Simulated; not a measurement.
The reference is ZnCu2SnS4 (space group I-4, No. 82; a = 5.3737 Å, c = 10.7540 Å).

It is then changed as follows: a hydrostatic pressure of 3 GPa.

Levels (PAW): PBEsol (420 eV, scalar-relativistic without spin-orbit coupling); r2SCAN (500 eV, no spin-orbit coupling); HSE06 (420 eV, no spin-orbit coupling).

At the geometry relaxed with PBEsol, these levels gave the following band gaps, in shuffled order: (a) 0.21 eV, (b) 0.56 eV, (c) 1.36 eV.

**Question.** Match each gap to its level.

**Answer.** (a) PBEsol; (b) r2SCAN; (c) HSE06.

Single points use the geometry relaxed with PBEsol. Load acts through the strain it causes; cell and atoms are relaxed under it. No phonon test of stability was made. The final runs are not spin-polarised. The zero or small gap of ZnCu2SnS4 can change with the level of theory.
